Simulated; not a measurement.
**Metal–S bond length (Å) in related cells**

A. MgS (rock salt, Fm-3m)
B. ZnS (zinc blende, F-43m)

Computed with an electronic-structure code (plane waves, PAW), the program's default PAW set. Each column's cells are at rest at that level. No structure search was made; lower ones may exist. Atoms count as bonded under 1.18 times the sum of their covalent radii (1.35 for H and a metal); two metal atoms count in their first shell alone, and not where both have two or more other neighbours. Mean, with the range where bonds differ.

```tsv
cell	PBE	r2SCAN (own geometry)
A	2.615	2.601
B	2.357	2.333
```

With PBE the value of A exceeds that of B by 0.258 Å. With r2SCAN (own geometry) the value of A exceeds that of B by 0.268 Å.

The program is a code for electronic structure.
